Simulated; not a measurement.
Unnamed-code run on a (001) slab of FeCo (cut from a parent of space group no. 221; 8 atoms in the cell): self-consistent single point.

Method: PBE (plane waves, PAW; the unnamed code).

The change in words: lattice scaled in the plane by 1.015; basis.ecutwfc: 420 eV → 250 eV. Reference geometry:
```xyz
8
Lattice="2.8816 0.0000 0.0000 0.0000 2.8816 0.0000 0.0000 0.0000 21.9366" Properties=species:S:1:pos:R:3 pbc="T T T"
Fe     0.0000     0.0000     7.4196
Fe     0.0000     0.0000    10.2586
Fe     0.0000     0.0000    13.0976
Fe     0.0000     0.0000    15.9366
Co     1.4408     1.4408     6.0000
Co     1.4408     1.4408     8.8391
Co     1.4408     1.4408    11.6781
Co     1.4408     1.4408    14.5171
```
Moments meant for the start (each program seeds them in its own way; μB, in the order of the atoms Fe Fe Fe Fe Co Co Co Co): 4.0 4.0 4.0 4.0 3.0 3.0 3.0 3.0.

Reference input (self-consistent single point, DFT, PBE, plane waves, default PAW files): basis.ecutwfc = 420 eV; kpoints.mp_grid.grid = 8 8 1; hamiltonian.xc = pbe; hamiltonian.pseudopotentials = {kind: paw} (the program's default PAW files); magnetization.spin_polarized = true; scf.occupations.method = gaussian; scf.occupations.width = 0.136 eV. This run's input differs from it in these lines:

Unnamed-code input:
```diff
@@ -2,4 +2,4 @@
   lattice:
-    - [2.88161500, 0.00000000, 0.00000000]
-    - [0.00000000, 2.88161500, 0.00000000]
+    - [2.92483900, 0.00000000, 0.00000000]
+    - [0.00000000, 2.92483900, 0.00000000]
     - [0.00000000, 0.00000000, 21.93660000]
@@ -15,3 +15,3 @@
 basis:
-  ecutwfc: 420.0
+  ecutwfc: 250.0
 kpoints:
```

Log, with long lists cut:

```
SCF iter   1: F=—  HF=-38399.090755 eV  |F-HF|=—  |Δ(HF+E_count)|=         —  Δρ=1.04e-1 (↑1.04e-1 ↓4.54e-2)  dr2=2.26e1  dr2_m=6.95e0  M=20.310 μB ∫|m|=20.778 μB  β_m=0.30  ethr=3.10e-3  ⟨swp⟩=10.8  Hψ=14128  notcnv=0  defer=48
Mixer restart at iter 1: flushing history
all-band conjugate gradients solve this SCF's bands
preconditioner: auto → LDOS
spin=Collinear: LDOS preconditioning applied to the charge; magnetization (m = ρ↑ − ρ↓) channel mixes plain (no charge-response kernel on spin).
   [... lines left out ...]
SCF iter  14: F=—  HF=-38396.522701 eV  |F-HF|=—  |Δ(HF+E_count)|=   2.50e-8  Δρ=4.22e-6 (↑2.46e-6 ↓4.22e-6)  dr2=5.18e-8  dr2_m=6.98e-9  M=18.825 μB ∫|m|=20.046 μB  β_m=0.64  ethr=1.50e-10  ⟨swp⟩=2.9  Hψ=5367  notcnv=0  defer=419
SCF iter  15: F=-38396.522701 eV  HF=-38396.522701 eV  |F-HF|=1.63e-9  |Δ(HF+E_count)|=   3.87e-9  Δρ=1.66e-6 (↑1.05e-6 ↓1.66e-6)  dr2=9.52e-9  dr2_m=6.69e-10  M=18.825 μB ∫|m|=20.046 μB  ethr=3.92e-11  ⟨swp⟩=11.9  Hψ=15634  notcnv=0
SCF 1 converged in 15 iterations: F = -38396.522701 eV  dr2 = 9.52e-9
Magnetization: 18.8250 μB (75.4125 up, 56.5875 down)
Absolute magnetization: 20.0465 μB (∫|ρ↑−ρ↓|, with the PAW one-centre terms)
Spin contamination: 0.3765 ħ² per cell (⟨S²⟩ above its minimum at these occupations)
Per-site moments (μB) at R_I (Å): [(2.924149319760857, 1.0347345985658807), (2.9775460922743315, 1.03473459856588), (2.9856659457990156, 1.0347345985658805), (3.102774572385635, 1.0347397192093293), (1.8291251549127319, 1.0347602023210305), [...]
Free energy (F): -38396.522701 eV
Internal energy: -38396.459334 eV  (E = F + TS)
E sigma→0 (E₀):  -38396.491018 eV
Entropy (-TS):   -0.063367 eV (-7.921 meV/atom)
Fermi energy:    6.910773 eV
--- Forces (eV/Å), atoms counted from 1 ---
  atom   1  Fe    -0.00000000     0.00000000    -0.79580570
   [... lines left out ...]
  atom   8  Co    -0.00000000     0.00000000     0.28024987
--- Stress (GPa, compression-positive) ---
       -3.704377       0.000000      -0.000000
        0.000000      -3.704377       0.000000
       -0.000000       0.000000       1.424788
  P = ⅓ Tr σ = -1.9947 GPa (-19.947 kbar)
  The stress holds the Pulay correction. Without it, at fixed plane waves, as pw.x and ABINIT print it: P = -143.1802 GPa
```

The run converged in 15 iterations. 

The starting cell comes from a database of computed structures (which also holds hypothetical and non-ambient phases and stackings), without a prior relaxation at this level. The slab is cut from that crystal, and its faces are unrelaxed. Its lattice was rescaled in the plane by a random factor within 2.5 % of one. For this run, on top of that: lattice scaled in the plane by 1.015. The magnetic order is the one reached from the typed start; others were not searched systematically. The two faces of this cut differ, and no dipole correction was used. The cutoff lies below the one recommended for these files.

These are the values that this program gave, and no reference: magnetic slabs can end in a higher state.

Cost on one core of a shared machine: roughly 60 s.
